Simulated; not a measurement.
A geometry from early in the relaxation of the (321) surface of bcc V in its 1x1 cell, outermost plane spacing 0.80 Å in the ideal cut.

```yaml
crystal:
  lattice:
    - [2.59563, 0.00000, 0.00000]
    - [-0.86521, 6.47464, 0.00000]
    - [0.00000, 0.00000, 26.50000]
  atoms:
    - { symbol: V, position: [0.78571, 0.35714, 0.30352] }
    - { symbol: V, position: [0.57143, 0.71429, 0.33375] }
    - { symbol: V, position: [0.35714, 0.07143, 0.36398] }
    - { symbol: V, position: [0.14286, 0.42857, 0.39420] }
    - { symbol: V, position: [0.92857, 0.78571, 0.42443] }
    - { symbol: V, position: [0.71429, 0.14286, 0.45466] }
    - { symbol: V, position: [0.50000, 0.50000, 0.48489] }
    - { symbol: V, position: [0.28571, 0.85714, 0.51511] }
    - { symbol: V, position: [0.07143, 0.21429, 0.54534] }
    - { symbol: V, position: [0.85714, 0.57143, 0.57557] }
    - { symbol: V, position: [0.64286, 0.92857, 0.60580] }
    - { symbol: V, position: [0.42857, 0.28571, 0.63602] }
    - { symbol: V, position: [0.21429, 0.64286, 0.66625] }
    - { symbol: V, position: [0.00000, 0.00000, 0.69648] }
```

Set-up: 14 atoms, 10.4 Å thick at the start (thin: gaps and levels are the slab's own); mesh 14x6x1; 0.1 eV smearing; dipole correction on; one frame; symmetry of the start imposed; no spin, no spin-orbit, no U.

**Question.** Which of the free atoms feel forces over three tenths of the largest with PBE, and what are they?

**Answer.** 

| atom | Fx (eV/Å) | Fy | Fz |
|---|---|---|---|
| V1 | 0.01 | 0.23 | 1.09 |
| V14 | -0.01 | -0.23 | -1.09 |
| V4 | -0.04 | -0.04 | -0.56 |
| V11 | 0.04 | 0.04 | 0.56 |
| V2 | 0.01 | -0.36 | -0.01 |
| V13 | -0.01 | 0.36 | 0.01 |
